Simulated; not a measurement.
(CdSe)18/(CdTe)2 zinc blende (110) superlattice on CdTe (CdSe held in this type, which need not be the stable form)

A (110) superlattice of 18 layers of CdSe and 2 of CdTe (both in the zinc blende type), in-plane lattice that of CdTe; the cell holds Cd20Se18Te2 (CdSe held in this type, which need not be the stable form).

Computed with PBE (plane waves to 420 eV, PAW). Scalar-relativistic, without spin–orbit coupling; with elements this heavy it can move edges by tenths of an eV. Its k-point mesh 5×4×1, Fermi–Dirac width 0.01 eV.

- period: 42.08 Å
- in-plane lattice vector: 4.680 Å
- strain of bulk CdSe held on this lattice, in plane and along the normal: +6.81 and +6.78 %, then -5.05 %
- PBE gap of the superlattice over the mesh and listed points off it: 0.04 eV, small but still open; PBE underestimates such gaps, and the CdSe is heavily strained here

```yaml
crystal:
  lattice:
    - [4.67978, 0.00000, 0.00000]
    - [0.00000, 6.61629, 0.00000]
    - [0.00000, 0.00000, 42.08209]
  atoms:
    - { symbol: Cd, position: [0.00000, 0.01281, 0.00079] }
    - { symbol: Se, position: [0.50000, 0.24062, 0.00060] }
    - { symbol: Cd, position: [0.50000, 0.51140, 0.04948] }
    - { symbol: Se, position: [0.00000, 0.74354, 0.04969] }
    - { symbol: Cd, position: [0.00000, 0.00983, 0.09911] }
    - { symbol: Se, position: [0.50000, 0.24409, 0.09881] }
    - { symbol: Cd, position: [0.50000, 0.50938, 0.14830] }
    - { symbol: Se, position: [0.00000, 0.74348, 0.14838] }
    - { symbol: Cd, position: [0.00000, 0.00932, 0.19780] }
    - { symbol: Se, position: [0.50000, 0.24347, 0.19770] }
    - { symbol: Cd, position: [0.50000, 0.50921, 0.24714] }
    - { symbol: Se, position: [0.00000, 0.74323, 0.24715] }
    - { symbol: Cd, position: [0.00000, 0.00907, 0.29657] }
    - { symbol: Se, position: [0.50000, 0.24319, 0.29653] }
    - { symbol: Cd, position: [0.50000, 0.50901, 0.34595] }
    - { symbol: Se, position: [0.00000, 0.74307, 0.34596] }
    - { symbol: Cd, position: [0.00000, 0.00897, 0.39537] }
    - { symbol: Se, position: [0.50000, 0.24304, 0.39535] }
    - { symbol: Cd, position: [0.50000, 0.50897, 0.44475] }
    - { symbol: Se, position: [0.00000, 0.74304, 0.44477] }
    - { symbol: Cd, position: [0.00000, 0.00901, 0.49416] }
    - { symbol: Se, position: [0.50000, 0.24307, 0.49416] }
    - { symbol: Cd, position: [0.50000, 0.50907, 0.54354] }
    - { symbol: Se, position: [0.00000, 0.74319, 0.54358] }
    - { symbol: Cd, position: [0.00000, 0.00921, 0.59297] }
    - { symbol: Se, position: [0.50000, 0.24323, 0.59296] }
    - { symbol: Cd, position: [0.50000, 0.50932, 0.64232] }
    - { symbol: Se, position: [0.00000, 0.74347, 0.64241] }
    - { symbol: Cd, position: [0.00000, 0.00938, 0.69181] }
    - { symbol: Se, position: [0.50000, 0.24348, 0.69174] }
    - { symbol: Cd, position: [0.50000, 0.50983, 0.74101] }
    - { symbol: Se, position: [0.00000, 0.74409, 0.74130] }
    - { symbol: Cd, position: [0.00000, 0.01140, 0.79063] }
    - { symbol: Se, position: [0.50000, 0.24354, 0.79042] }
    - { symbol: Cd, position: [0.50000, 0.51281, 0.83933] }
    - { symbol: Se, position: [0.00000, 0.74062, 0.83951] }
    - { symbol: Cd, position: [0.00000, 0.98361, 0.89112] }
    - { symbol: Te, position: [0.50000, 0.23967, 0.89259] }
    - { symbol: Cd, position: [0.50000, 0.48361, 0.94900] }
    - { symbol: Te, position: [0.00000, 0.73967, 0.94753] }
```
